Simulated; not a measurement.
# HfO2: response to strain

Base system: HfO$_{2}$ (space group P4_2/nmc, No. 137).

```yaml
crystal:
  lattice:
    - [3.60482, 0.00000, 0.00000]
    - [0.00000, 3.60482, 0.00000]
    - [0.00000, 0.00000, 5.26502]
  atoms:
    - { symbol: Hf, position: [0.00000, 0.00000, 0.00000] }
    - { symbol: Hf, position: [0.50000, 0.50000, 0.50000] }
    - { symbol: O, position: [0.00000, 0.50000, 0.19324] }
    - { symbol: O, position: [0.00000, 0.50000, 0.69324] }
    - { symbol: O, position: [0.50000, 0.00000, 0.30676] }
    - { symbol: O, position: [0.50000, 0.00000, 0.80676] }
```

Cartesian axes are those of the cell as printed.

Strains are applied to the cell and any free atomic positions relax; under stress the whole cell relaxes.

Level of theory: PBE, PAW, cutoff 420 eV, no spin-orbit coupling, earlier PAW set.

Candidates:
(a) uniaxial strain ε_zz = +1.92 %
(b) isotropic strain −0.17 %
(c) uniaxial stress, 5 GPa tension along x

Before the change:

The band gap is 4.67 eV.

### Question
Order them by band gap, lowest first.

### Answer
(c) uniaxial stress, 5 GPa tension along x (4.57 eV), (b) isotropic strain −0.17 % (4.67 eV), (a) uniaxial strain ε_zz = +1.92 % (4.69 eV)

Spin-orbit coupling, missing from the scalar runs, can matter with Hf. Stability under load was not tested beyond the relaxation. This is not the structure that HfO2 has at room temperature and ambient pressure.
